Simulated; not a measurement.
Take CsPbF3 in the cubic perovskite structure (space group Pm-3m, No. 221) as the base.

```
CELL_PARAMETERS angstrom
      4.81420     0.00000     0.00000
      0.00000     4.81420     0.00000
      0.00000     0.00000     4.81420
ATOMIC_POSITIONS crystal
  Cs 0.50000 0.50000 0.50000
  Pb 0.00000 0.00000 0.00000
  F  0.00000 0.50000 0.00000
  F  0.50000 0.00000 0.00000
  F  0.00000 0.00000 0.50000
```

The values are results of PBEsol/PAW, spin-orbit coupling left out, not measurements.

Before the change:

- Lattice parameter a: 4.814 Å
- Valley order: R along ⟨111⟩ 2.62 eV; X along ⟨100⟩ 3.07 eV

Modification: cell and atoms relaxed at a pressure of 0.3 GPa.

Task: Estimate the effect on the lattice parameter a.

Result: The lattice parameter a drops by 0.010 Å to 4.804 Å.

Task: What does the calculation give for the valley order after the change?

Result: The valley order (the lowest conduction-band minima on the path, energy above the VBM, named in the base's zone) goes from R along ⟨111⟩ 2.62 eV; X along ⟨100⟩ 3.07 eV to R along ⟨111⟩ 2.59 eV; X along ⟨100⟩ 3.05 eV.

With Pb present, leaving out spin-orbit coupling can change the band edges. The levels and masses belong to the bands next to the band gap. Load acts through the strain it causes; cell and atoms are relaxed under it. No phonon test of stability was made. Many cubic perovskites are stable only at high temperature; tilts and polar distortions were not tested.
